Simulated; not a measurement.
NiAs-type CoSb was calculated with revPBE (PAW).

Total energies, extrapolated to zero smearing (they compare only within this program, potentials and cutoff):

Magnetic elements are taken in their magnetic phases.

```json
[
 {"system": "NiAs-type CoSb, relaxed", "energy (eV/atom)": "-5810.2657"},
 {"system": "hcp Co", "energy (eV/atom)": "-5129.6391"},
 {"system": "rhombohedral A7 Sb", "energy (eV/atom)": "-6490.6796"}
]
```

### Question
Work out the enthalpy of formation per atom.

### Answer
ΔH_f ≈ ΔE = -5810.2657 − [1 × (-5129.6391) + 1 × (-6490.6796)]/2 = -0.106 eV/atom (0 K, no vibrations). The reference value is -0.217 ± 0.04 eV/atom (measured, 298 K, copied from a table, unchecked, no zero-point or thermal correction; as tabulated in Wang et al. (2021), doi:10.1038/s41598-021-94550-5), a difference of +0.111 eV/atom.

Spin–orbit coupling is left out; its size isn't shown.

The PAW data were made under PBE.

Note: an element that serves as reference has a cell well above its measured volume.
